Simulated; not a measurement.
# CrCuO2 (space group R-3m, No. 166; ferromagnetic)

```
CrCuO2
1.0
    1.50635     0.86969     5.70392
   -1.50635     0.86969     5.70392
    0.00000    -1.73938     5.70392
Cu Cr O
1 1 2
Direct
  0.00000   0.00000   0.00000
  0.50000   0.50000   0.50000
  0.10844   0.10844   0.10844
  0.89156   0.89156   0.89156
```

Computed with PBE, scalar-relativistic without spin-orbit coupling. Settings: 13×13×13 k-points, 0.05 eV Fermi–Dirac smearing.

```json
{
  "volume_per_atom": "11.21 Å³",
  "density": "5.46 g/cm³",
  "band_gap": "1.08 eV, indirect, S₂–F (12 % along) → k = (0.077, 0.385, 0.385) in the run's primitive reciprocal basis",
  "Electron mass (principal values)": "0.57, 0.75, 1.3 mₑ",
  "magnetic_state": "ferromagnetic",
  "total_energy": "-2784.630 eV/atom (σ→0; compares only within this code and set-up)"
}
```

Masses are band curvatures over ±0.01 Å⁻¹ around the edge. Whether these cells are dynamically stable was not tested. No Hubbard U is applied and the magnetic state is the run's own (CrCuO2 ferromagnetic); other magnetic orders, which need larger cells, were not tried and can change the gap.
